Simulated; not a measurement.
Cubic perovskite CsCdCl3 was calculated with PBEsol-D3(BJ) (plane waves, PAW).

Settings: plane-wave cutoff 520 eV, 8×8×8 k mesh, Fermi–Dirac smearing 0.01 eV, scalar-relativistic PAW data made under PBE.

Response to compression and expansion:

```csv
V (Å³/atom),P (GPa),direct gap at Γ (eV),smallest gap on the k mesh (eV)
25.586,2.82,2.691,1.815
26.131,1.77,2.598,1.788
26.675,0.83,2.508,1.760
27.220,0.00,2.419,1.732
27.764,-0.74,2.334,1.702
28.308,-1.39,2.251,1.673
28.853,-1.97,2.170,1.642
```

The fundamental gap (1.73 eV at the equilibrium volume, with added k points) lies elsewhere than Γ–Γ.

Spin–orbit coupling is not included.

The program is a first-principles code.
